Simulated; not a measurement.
# ZnCu2SnS4, response to strain

Consider ZnCu$_{2}$SnS$_{4}$ (space group I-4, No. 82).

```yaml
crystal:
  lattice:
    - [-2.73416, 2.73416, 5.46742]
    - [2.73416, -2.73416, 5.46742]
    - [2.73416, 2.73416, -5.46742]
  atoms:
    - { symbol: Cu, position: [0.00000, 0.00000, 0.00000] }
    - { symbol: Cu, position: [0.75000, 0.25000, 0.50000] }
    - { symbol: Zn, position: [0.25000, 0.75000, 0.50000] }
    - { symbol: Sn, position: [0.50000, 0.50000, 0.00000] }
    - { symbol: S, position: [0.63688, 0.62894, 0.52462] }
    - { symbol: S, position: [0.10432, 0.11226, 0.47538] }
    - { symbol: S, position: [0.37106, 0.89568, 0.00794] }
    - { symbol: S, position: [0.88774, 0.36312, 0.99206] }
```

Cartesian axes are those of the cell as printed.

Strains are applied to the cell and any free atomic positions relax; under biaxial strain the out-of-plane vector relaxes too.

All numbers come from PBE, no spin-orbit coupling.

Notes on the quantities. pressure: mean of the normal stresses, compression positive; energy relative to the base: free energy F.

```json
[
 {"variant": "base", "pressure": "0.0 GPa", "energy relative to the base": "0 meV/atom", "shortest interatomic distance": "2.317 Å"},
 {"variant": "biaxial strain +0.88 %, plane normal [001], relaxed out of plane", "pressure": "-0.5 GPa", "energy relative to the base": "+0.8 meV/atom", "shortest interatomic distance": "2.323 Å"},
 {"variant": "biaxial strain +1.23 %, plane normal [001], relaxed out of plane", "pressure": "-0.6 GPa", "energy relative to the base": "+1.5 meV/atom", "shortest interatomic distance": "2.326 Å"},
 {"variant": "uniaxial strain ε_zz = +1.45 %", "pressure": "-1.0 GPa", "energy relative to the base": "+1.2 meV/atom", "shortest interatomic distance": "2.329 Å"},
 {"variant": "uniaxial strain ε_zz = +5.63 %", "pressure": "-3.3 GPa", "energy relative to the base": "+18 meV/atom", "shortest interatomic distance": "2.364 Å"}
]
```

The mesh was chosen for an insulator and is coarse for the gapless case. Whether these cells are dynamically stable was not tested. All final runs are without spin polarisation.
